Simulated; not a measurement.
Starting structure for a constructed model of the (0001) surface of hcp Ti, a pseudomorphic layer of Mo in the other hollow (bottom of the slab: a bare face, its two planes held).

```
CELL_PARAMETERS angstrom
      2.93864     0.00000     0.00000
     -1.46932     2.54493     0.00000
      0.00000     0.00000    30.50000
ATOMIC_POSITIONS crystal
  Ti 0.66667 0.33333 0.26373
  Ti 0.33333 0.66667 0.33998
  Ti 0.66667 0.33333 0.41624
  Ti 0.33333 0.66667 0.49249
  Ti 0.66667 0.33333 0.56875
  Ti 0.33333 0.66667 0.64500
  Mo 0.00000 0.00000 0.73627
```

Computed with PBE (plane waves to 420 eV, PAW).

Slab: 7 atoms, 14.4 Å thick at the start; k 15x15x1, smearing 0.1 eV, dipole-corrected; 2 atoms held, the rest relaxed; symmetry of the start imposed; no spin, no spin-orbit, no U. Held atoms (counted from 1): 1, 2.

**Question.** Which atoms move most when this structure relaxes, how far, and what energy is gained?

**Answer.** the energy falls by 0.44 eV. In PBE it is, or lies within 0.01 eV a 1x1 cell of, the lowest of the 2 structures of its composition computed so far; larger cells were not tried. Moves over a fifth of the largest (Å, atoms counted from 1):

| atom | Δx | Δy | Δz |
|---|---|---|---|
| Mo7 | 0.00 | 0.00 | -0.49 |

Path of the relaxation:

```json
[
 {"step": "1", "E − E_final (eV)": "0.438", "largest force component (eV/Å)": "1.410"},
 {"step": "2", "E − E_final (eV)": "0.095", "largest force component (eV/Å)": "0.732"},
 {"step": "3", "E − E_final (eV)": "0.045", "largest force component (eV/Å)": "0.544"},
 {"step": "4", "E − E_final (eV)": "0.000", "largest force component (eV/Å)": "0.039"},
 {"step": "5", "E − E_final (eV)": "0.000", "largest force component (eV/Å)": "0.039"},
 {"step": "6", "E − E_final (eV)": "0.000", "largest force component (eV/Å)": "0.005"}
]
```
